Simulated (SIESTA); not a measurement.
# A short convergence ladder for PbTe (Fm-3m, 2 atoms in the cell)

```
PbTe
1.0
    0.00000     3.22031     3.22031
    3.22031     0.00000     3.22031
    3.22031     3.22031     0.00000
Te Pb
1 1
Direct
  0.50000   0.50000   0.50000
  0.00000   0.00000   0.00000
```

Base method: GGA PBE, numerical atomic orbitals TZP, PseudoDojo PBE standard norm-conserving potentials (rewritten from UPF to PSML) run with SIESTA.

Base settings: XC.functional = GGA; XC.authors = PBE; potentials = PseudoDojo PBE standard; PAO.BasisSize = TZP; PAO.EnergyShift = 0.005 Ry; MeshCutoff = 350 Ry; kgrid.MonkhorstPack = 3 3 3; OccupationFunction = FD; ElectronicTemperature = 580.23 K; MaxSCFIterations = 150.

Core times come from one kind of shared machine, to one figure; runs under 30 s give none.

**The force threshold of a relaxation**

On PbTe (I4mm, 2 atoms in the cell): one atom moved by 0.15 angstrom.

In this ladder: MD.TypeOfRun = FIRE; MD.Steps = 40.

The mesh stays at the base's, so the ladder's end is converged at best in this setting alone.

Only quantities that move along the ladder and can be compared are tabulated.

| MD.MaxForceTol | free energy less the last step's (meV/atom) | largest force left (eV/Å) | relaxation steps | core time / last (rough) |
|---|---|---|---|---|
| 0.2 eV/Ang | 2.96 | 0.1134 | 1 | – |
| 0.1 eV/Ang | 2.47 | 0.0986 | 3 | 0.3 |
| 0.05 eV/Ang | 0.94 | 0.0494 | 6 | 0.6 |
| 0.03 eV/Ang | 0.22 | 0.0191 | 8 | 0.8 |
| 0.02 eV/Ang | 0.22 | 0.0191 | 8 | 0.8 |
| 0.01 eV/Ang | 0.07 | 0.0090 | 9 | 0.9 |
| 0.005 eV/Ang | 0.00 | 0.0006 | 10 | 1 |
| 0.002 eV/Ang | 0.00 | 0.0006 | 10 | 1 |
| 0.001 eV/Ang | 0.00 | 0.0006 | 10 | 1 |

Coarsest MD.MaxForceTol that holds the largest force left within 0.005 eV/Å of the last step, with all finer ones: 0.005 eV/Ang; the step before is off by 0.0084 eV/Å.

Coarsest MD.MaxForceTol that holds the free energy within 0.5 meV/atom of the last step, with all finer ones: 0.03 eV/Ang; the step before is off by 0.94 meV/atom.

Two neighbours can agree and both be off: 0.03 eV/Ang and 0.02 eV/Ang differ by 0.00 meV/atom in the free energy, yet lie about 0.22 meV/atom from the last step.

On the base run: the starting cell has typed, rounded lattice constants, without a prior relaxation at this level. Its lattice was rescaled by up to half a per cent. Values carry the incompleteness of an atom-centred basis. In the base run, with a pressure of about 3 GPa the cell is away from its equilibrium volume at this level. A gap is left out here, as mesh or smearing make it unsure.
